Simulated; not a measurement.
Consider ZnInGaO4 (space group R3m, No. 160; a = 3.3560 Å, c = 26.1115 Å (hexagonal axes)). This is an ordered model with Ga and Zn in separate layers; in the real crystal they share one kind of site at random.

The values are results of PBE (PAW, no spin-orbit coupling), not measurements.

One change was made to it. Results:

| quantity | base | after |
|---|---|---|
| valence-band top at Γ (three highest levels, from the VBM) | 0.00, 0.00, -0.48 eV | 0.00, 0.00, -0.51 eV |
| band gap | 1.11 eV | 1.16 eV |
| c/a ratio | 7.780 | 7.778 |
| density | 6.14 g/cm³ | 6.22 g/cm³ |

Q: Name the change that was made.
A. pressure 2.1 GPa
B. pressure 22.5 GPa
C. pressure 0.9 GPa
D. pressure 15 GPa
E. pressure 9 GPa

A: A, pressure 2.1 GPa. For comparison, the valence-band top at Γ in the other runs: pressure 15 GPa gives 0.00, 0.00, -0.64 eV; pressure 22.5 GPa gives 0.00, 0.00, -0.70 eV; pressure 0.9 GPa gives 0.00, 0.00, -0.49 eV; pressure 9 GPa gives 0.00, 0.00, -0.58 eV.

Load acts through the strain it causes; cell and atoms are relaxed under it. Whether these cells are dynamically stable was not tested. No other phases were tried under pressure.
